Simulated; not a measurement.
**Response to strain in TiC**

Consider TiC in the rock salt structure (space group Fm-3m, No. 225; relaxed with 0.1 eV smearing).

```
CELL_PARAMETERS angstrom
      0.00000     2.13046     2.13046
      2.13046     0.00000     2.13046
      2.13046     2.13046     0.00000
ATOMIC_POSITIONS crystal
  Ti 0.00000 0.00000 0.00000
  C  0.50000 0.50000 0.50000
```

Cartesian axes are those of the cell as printed.

Strains are applied to the cell and any free atomic positions relax.

Method: LDA, spin-orbit coupling left out.

Candidates:
(a) uniaxial strain ε_zz = +0.50 %
(b) uniaxial strain ε_zz = −2.00 %
(c) uniaxial strain ε_zz = −1.50 %
(d) uniaxial strain ε_zz = −3.00 %

Notes on the quantities. energy relative to the base: free energy F.

**Question.** Order them by energy relative to the base, lowest first.

**Answer.** (a) uniaxial strain ε_zz = +0.50 % (+0.4 meV/atom), (c) uniaxial strain ε_zz = −1.50 % (+4.2 meV/atom), (b) uniaxial strain ε_zz = −2.00 % (+7.6 meV/atom), (d) uniaxial strain ε_zz = −3.00 % (+18 meV/atom)

Whether these cells are dynamically stable was not tested. The final runs are not spin-polarised.
